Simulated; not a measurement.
# Pressure series in VBiO4

Take VBiO4 (space group I4_1/a, No. 88) as the base.

```
CELL_PARAMETERS angstrom
     -2.56052     2.56052     5.81154
      2.56052    -2.56052     5.81154
      2.56052     2.56052    -5.81154
ATOMIC_POSITIONS crystal
  Bi 0.75000 0.25000 0.50000
  Bi 0.00000 0.00000 0.00000
  V  0.25000 0.75000 0.50000
  V  0.50000 0.50000 0.00000
  O  0.07985 0.96774 0.39015
  O  0.57759 0.68969 0.60985
  O  0.71774 0.82759 0.38789
  O  0.43969 0.32985 0.61211
  O  0.67015 0.28226 0.10985
  O  0.17241 0.56031 0.89015
  O  0.03226 0.42241 0.11211
  O  0.31031 0.92015 0.88789
```

Cell and atoms are relaxed at each pressure.

Computed with r2SCAN (plane waves to 500 eV, PAW, no spin-orbit coupling), earlier PAW set.

```
variant           band gap  smallest direct gap  shortest interatomic distance
----------------  --------  -------------------  -----------------------------
base               2.48 eV              2.54 eV                       172.3 pm
pressure −2 GPa          …                    …                              …
pressure −1 GPa    2.51 eV                    …                       172.4 pm
pressure 1.8 GPa   2.43 eV              2.50 eV                       172.0 pm
```

**Question.** Some entries are withheld; estimate them.

**Answer.** 
- pressure −2 GPa, band gap: 2.53 eV
- pressure −2 GPa, smallest direct gap: 2.58 eV
- pressure −2 GPa, shortest interatomic distance: 172.6 pm
- pressure −1 GPa, smallest direct gap: 2.56 eV

Spin-orbit coupling, missing from the scalar runs, can matter with Bi. Load acts through the strain it causes; cell and atoms are relaxed under it. No phonon test of stability was made. Seeded moments were not kept for the base. All final runs are without spin polarisation.

The program is a code for electronic structure.
